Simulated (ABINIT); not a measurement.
**Worked example: self-consistent single point of N₂ (Pa-3, 8 atoms in the cell) in ABINIT**

Level of theory: revPBE, norm-conserving pseudopotentials (PseudoDojo nc-sr-05 PBE standard, files made for PBE) (plane waves; ABINIT).

This input was run:

```
# N2, PseudoDojo nc-sr-05 PBE standard
pp_dirpath "./"
pseudos "N.upf"
acell 10.5078599105 10.5078599105 10.5078599105
rprim
         1.0000000000    0.0000000000    0.0000000000
         0.0000000000    1.0000000000    0.0000000000
         0.0000000000    0.0000000000    1.0000000000
natom 8
ntypat 1
znucl 7
typat 1 1 1 1 1 1 1 1
xred
         0.0574000000    0.0574000000    0.0574000000
         0.9426000000    0.9426000000    0.9426000000
         0.4426000000    0.9426000000    0.5574000000
         0.5574000000    0.0574000000    0.4426000000
         0.5574000000    0.4426000000    0.9426000000
         0.4426000000    0.5574000000    0.0574000000
         0.9426000000    0.5574000000    0.4426000000
         0.0574000000    0.4426000000    0.5574000000
ecut 42
ixc 14
occopt 7
tsmear 0.05 eV
nband 27
kptopt 1
ngkpt 4 4 4
nshiftk 1
shiftk 0.5 0.5 0.5
nstep 50
tolvrs 1.0e-11
prtwf 0
prtden 0
prtvol 1
enunit 2
```

Output, abridged:

```
 Symmetries : space group Pa -3 (#205); Bravais cP (primitive cubic)

 -outvars: echo values of preprocessed input variables --------
            acell      1.0507859911E+01  1.0507859911E+01  1.0507859911E+01 Bohr
             ecut      4.20000000E+01 Hartree
           enunit           2
              ixc          14
         kptrlatt        4    0    0      0    4    0      0    0    4
          kptrlen      4.20314396E+01
            natom           8
            nband          27
            ngfft          64      64      64
             nkpt           4
            nstep          50
             nsym          24
           ntypat           1
           occopt           7
           shiftk      5.00000000E-01  5.00000000E-01  5.00000000E-01
          spgroup         205
           tolvrs      1.00000000E-11
           tsmear      1.83746627E-03 Hartree
            typat      1  1  1  1  1  1  1  1
             xred      5.7400000000E-02  5.7400000000E-02  5.7400000000E-02
                       9.4260000000E-01  9.4260000000E-01  9.4260000000E-01
                       4.4260000000E-01  9.4260000000E-01  5.5740000000E-01
                       5.5740000000E-01  5.7400000000E-02  4.4260000000E-01
                       5.5740000000E-01  4.4260000000E-01  9.4260000000E-01
                       4.4260000000E-01  5.5740000000E-01  5.7400000000E-02
                       9.4260000000E-01  5.5740000000E-01  4.4260000000E-01
                       5.7400000000E-02  4.4260000000E-01  5.5740000000E-01
            znucl        7.00000

== DATASET  1 ==================================================================

 Exchange-correlation functional for the present dataset will be:
  GGA: revPBE functional - ixc=14
 Citation for XC functional:
  Zhang and Yang, PRL 80, 890 (1998)

 Real(R)+Recip(G) space primitive vectors, cartesian coordinates (Bohr,Bohr^-1):
 R(1)= 10.5078599  0.0000000  0.0000000  G(1)=  0.0951669  0.0000000  0.0000000
 R(2)=  0.0000000 10.5078599  0.0000000  G(2)=  0.0000000  0.0951669  0.0000000
 R(3)=  0.0000000  0.0000000 10.5078599  G(3)=  0.0000000  0.0000000  0.0951669
 Unit cell volume ucvol=  1.1602266E+03 bohr^3
 Angles (23,13,12)=  9.00000000E+01  9.00000000E+01  9.00000000E+01 degrees

 getcut: wavevector=  0.0000  0.0000  0.0000  ngfft=  64  64  64
         ecut(hartree)=     42.000   => boxcut(ratio)=   2.08774

12 -101130 1 -1 1058                          pspcod,pspxc,lmax,lloc,mmax
     nproj     2     2

   1.66712966E+03                                ecore*ucvol(ha*bohr**3)

_setup2: Arith. and geom. avg. npw (full set) are   15093.250   15093.247

--- !BeginCycle
solver: {iscf: 7, nstep: 50, nline: 4, wfoptalg: 0, }
tolerances: {tolvrs: 1.00E-11, }
...

     iter   Etot(hartree)      deltaE(h)  residm     vres2
 ETOT  1  -82.905829416548    -8.291E+01 9.011E-02 7.551E+02
 ETOT  2  -83.076658067212    -1.708E-01 2.258E-03 5.296E+01
 ETOT  3  -83.083299260614    -6.641E-03 2.699E-04 1.618E+00
 ETOT  4  -83.083316769621    -1.751E-05 2.528E-04 3.787E-02
 ETOT  5  -83.083317162855    -3.932E-07 1.428E-04 4.208E-03
 ETOT  6  -83.083317200191    -3.734E-08 2.516E-04 1.580E-04
 ETOT  7  -83.083317202055    -1.864E-09 1.314E-04 7.713E-06
 ETOT  8  -83.083317202518    -4.631E-10 2.386E-04 1.549E-07
 ETOT  9  -83.083317202524    -5.741E-12 1.179E-04 1.164E-08
 ETOT 10  -83.083317202528    -4.576E-12 2.116E-04 1.414E-10
 ETOT 11  -83.083317202528    -1.990E-13 1.004E-04 6.021E-12

 At SCF step   11       vres2   =  6.02E-12 < tolvrs=  1.00E-11 =>converged.

 Cartesian components of stress tensor (hartree/bohr^3)
  sigma(1 1)= -2.85524791E-05  sigma(3 2)=  0.00000000E+00
  sigma(2 2)= -2.85524791E-05  sigma(3 1)=  0.00000000E+00
  sigma(3 3)= -2.85524791E-05  sigma(2 1)=  0.00000000E+00

 ----iterations are completed or convergence reached----

 reduced coordinates (array xred) for    8 atoms
       0.057400000000      0.057400000000      0.057400000000
       0.942600000000      0.942600000000      0.942600000000
       0.442600000000      0.942600000000      0.557400000000
       0.557400000000      0.057400000000      0.442600000000
       0.557400000000      0.442600000000      0.942600000000
       0.442600000000      0.557400000000      0.057400000000
       0.942600000000      0.557400000000      0.442600000000
       0.057400000000      0.442600000000      0.557400000000
 cartesian forces (eV/Angstrom) at end:
    1     -0.30801394663445    -0.30801394663445    -0.30801394663445
    2      0.30801394663445     0.30801394663445     0.30801394663445
    3      0.30801394663445     0.30801394663445    -0.30801394663445
    4     -0.30801394663445    -0.30801394663445     0.30801394663445
    5     -0.30801394663445     0.30801394663445     0.30801394663445
    6      0.30801394663445    -0.30801394663445    -0.30801394663445
    7      0.30801394663445    -0.30801394663445     0.30801394663445
    8     -0.30801394663445     0.30801394663445    -0.30801394663445
 frms,max,avg= 3.0801395E-01 3.0801395E-01   0.000E+00  0.000E+00  0.000E+00 e/A
 length scales= 10.507859910500 10.507859910500 10.507859910500 bohr
              =  5.560519975693  5.560519975693  5.560519975693 angstroms
 Fermi (or HOMO) energy (hartree) =  -0.16000   Average Vxc (hartree)=  -0.23099
 Eigenvalues (hartree) for nkpt=   4  k points:
 kpt#   1, nband= 27, wtk=  0.12500, kpt=  0.1250  0.1250  0.1250 (reduced coord)
  -0.90149   -0.89949   -0.89949   -0.89949   -0.36127   -0.36127   -0.36094   -0.35552
  -0.29421   -0.29160   -0.29160   -0.28541   -0.28541   -0.28425   -0.27880   -0.27880
  -0.25577   -0.23103   -0.23103   -0.23056    0.04382    0.04500    0.04500    0.07073
   0.07144    0.07374    0.07981
      occupation numbers for kpt#   1
   2.00000    2.00000    2.00000    2.00000    2.00000    2.00000    2.00000    2.00000
   2.00000    2.00000    2.00000    2.00000    2.00000    2.00000    2.00000    2.00000
   2.00000    2.00000    2.00000    2.00000    0.00000    0.00000    0.00000    0.00000
   0.00000    0.00000    0.00000
 prteigrs : prtvol=0 or 1, do not print more k-points.

 Fermi (or HOMO) energy (eV) =  -4.35382   Average Vxc (eV)=  -6.28543
 Eigenvalues (   eV  ) for nkpt=   4  k points:
 kpt#   1, nband= 27, wtk=  0.12500, kpt=  0.1250  0.1250  0.1250 (reduced coord)
 -24.53091  -24.47640  -24.47640  -24.47640   -9.83077   -9.83077   -9.82171   -9.67416
  -8.00588   -7.93493   -7.93493   -7.76653   -7.76653   -7.73493   -7.58648   -7.58648
  -6.95998   -6.28663   -6.28663   -6.27395    1.19251    1.22458    1.22464    1.92467
   1.94396    2.00654    2.17185
 prteigrs : prtvol=0 or 1, do not print more k-points.

--- !EnergyTerms
comment             : Components of total free energy in Hartree
kinetic             :  5.43016575235900E+01
hartree             :  3.38376575457736E+01
xc                  : -2.38343558183374E+01
Ewald energy        : -3.64488508832689E+01
psp_core            :  1.43690003689229E+00
local_psp           : -1.05500382510698E+02
non_local_psp       : -6.87594309648003E+00
internal            : -8.30833172025284E+01
'-kT*entropy'       : -2.60585159150041E-18
total_energy        : -8.30833172025284E+01
total_energy_eV     : -2.26081203676014E+03
band_energy         : -1.65567738274620E+01
...

-Cartesian components of stress tensor (GPa)         [Pressure=  8.4004E-01 GPa]
- sigma(1 1)= -8.40042796E-01  sigma(3 2)=  0.00000000E+00
- sigma(2 2)= -8.40042796E-01  sigma(3 1)=  0.00000000E+00
- sigma(3 3)= -8.40042796E-01  sigma(2 1)=  0.00000000E+00

 Calculation completed.
```

The run converged in 11 iterations.

The starting cell comes from a database of computed structures (which also holds hypothetical and non-ambient phases and stackings), without a prior relaxation at this level. The potentials were made for another functional than the one used.

Cost on one core of a shared machine: roughly 70 s.
